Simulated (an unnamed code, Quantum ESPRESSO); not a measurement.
An unnamed-code input for a self-consistent single point of Ca₄Sb₂O (I4/mmm, 7 atoms in the cell) (DFT, PBEsol, plane waves, PAW files made with PBE):

Unnamed-code input:
```yaml
crystal:
  lattice:
    - [-2.35002500, 2.35002500, 8.14988000]
    - [2.35002500, -2.35002500, 8.14988000]
    - [2.35002500, 2.35002500, -8.14988000]
  atoms:
    - { symbol: Ca, position: [0.66494000, 0.66494000, 0.00000000] }
    - { symbol: Ca, position: [0.33506000, 0.33506000, 0.00000000] }
    - { symbol: Ca, position: [0.00000000, 0.50000000, 0.50000000] }
    - { symbol: Ca, position: [0.50000000, 0.00000000, 0.50000000] }
    - { symbol: Sb, position: [0.86101000, 0.86101000, 0.00000000] }
    - { symbol: Sb, position: [0.13899000, 0.13899000, 0.00000000] }
    - { symbol: O, position: [0.50000000, 0.50000000, 0.00000000] }
kpoints:
  mp_grid: { grid: [4, 4, 4] }
hamiltonian:
  xc: pbesol
  pseudopotentials: { paw: { folder: ./paw }, kind: paw }
scf:
  occupations: { method: fixed }
output:
  forces: true
  eigenvalues: true
  stress: true
```

Problem. Write the same calculation as an input for Quantum ESPRESSO.

Solution. This is the input that was run; spellings and numerical settings could be chosen otherwise.

```fortran
&control
   calculation = 'scf'
   prefix = 'run'
   outdir = './work'
   pseudo_dir = './'
   tprnfor = .true.
   tstress = .true.
/
&system
   ibrav = 7
   A = 4.70005000
   C = 16.29976000
   nat = 7
   ntyp = 3
   ecutwfc = 40
   ecutrho = 200
   occupations = 'fixed'
   nbnd = 40
/
&electrons
   conv_thr = 1.0d-10
   mixing_beta = 0.4
/
ATOMIC_SPECIES
Ca    40.0780  ca_pbesol_v1.uspp.F.UPF
Sb   121.7600  sb_pbesol_v1.4.uspp.F.UPF
O     15.9990  o_pbesol_v1.2.uspp.F.UPF
ATOMIC_POSITIONS bohr
Ca    0.00000000    0.00000000   20.48153660
Ca    0.00000000    0.00000000   10.32054569
Ca    0.00000000    4.44090364    0.00000000
Ca   -4.44090364    0.00000000    0.00000000
Sb    0.00000000    0.00000000   26.52090088
Sb    0.00000000    0.00000000    4.28118142
O     0.00000000    0.00000000   15.40104115
K_POINTS automatic
4 4 4  0 0 0
```

Basis settings and potentials, where a program has them, do not carry over. This input uses DFT, PBEsol, plane waves, GBRV 1.5 ultrasoft (PBESOL) pseudopotentials.

The starting cell comes from a database of computed structures (which also holds hypothetical and non-ambient phases and stackings), without a prior relaxation at this level.
